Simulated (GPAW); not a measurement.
**A worked fit of the energy against the cutoff, with one run withheld: AgCl (I4mm, 2 atoms in the cell)**

```
CELL_PARAMETERS angstrom
      0.00000     2.76112     2.76112
      2.76112     0.00000     2.76112
      2.76112     2.76112     0.00000
ATOMIC_POSITIONS crystal
  Ag 0.00905 0.00905 0.99095
  Cl 0.50000 0.50000 0.50000
```

Method of the run: PBE, GPAW PAW datasets PBE (gpaw-data 1.0.1) (plane waves; GPAW).

Base settings: mode = pw; ecut = 600 eV; xc = PBE; kpts = 3 3 3; mesh shift (steps) = 0 0 0; occupations.name = fermi-dirac; occupations.width = 0.02 eV; nbands = -4; convergence.forces = 0.001 eV/Å; convergence.bands = -2.

The last step of the ladder, which sets the zero, is ecut = 1440 eV.

The starting cell has typed, rounded lattice constants, without a prior relaxation at this level. Its lattice was rescaled by up to half a per cent. One atom was moved a little off its site on purpose.

An empirical form for the window shown: the miss falls exponentially with the largest wave vector, which goes as √cutoff: ln(ΔF) = a + b·√cutoff.

```
ecut    √cutoff (√eV)  F less the last step's (meV/atom)  ln of it
------  -------------  ---------------------------------  --------
330 eV         18.166                             114.22     4.738
360 eV         18.974                              75.77     4.328
420 eV         20.494                                  ?         ?
480 eV         21.909                              11.97     2.482
540 eV         23.238                               6.38     1.853
```

Task: Fit the line to the 4 rows given and predict the withheld one.

Result: Means: x̄ = 20.572, ȳ = 3.3503. Σ(x − x̄)(y − ȳ) = -10.05 and Σ(x − x̄)² = 17.24, so b = -0.5833 and a = ȳ − b·x̄ = 15.350; ΔF halves for each 1.19 in √cutoff. The largest residual of the fitted rows is 0.088. At x = 20.494 the line gives 3.396, that is 29.8 meV/atom. The run gave 28.77 meV/atom, a miss of 1.03 meV/atom (4 %). The table is a window of a longer ladder. The rows were chosen because the form fits them, the withheld one included, so this shows the method and is no test of the form.

Left out of this page: 10 runs of the series outside the window shown, repeating another row's setting, or not comparable.
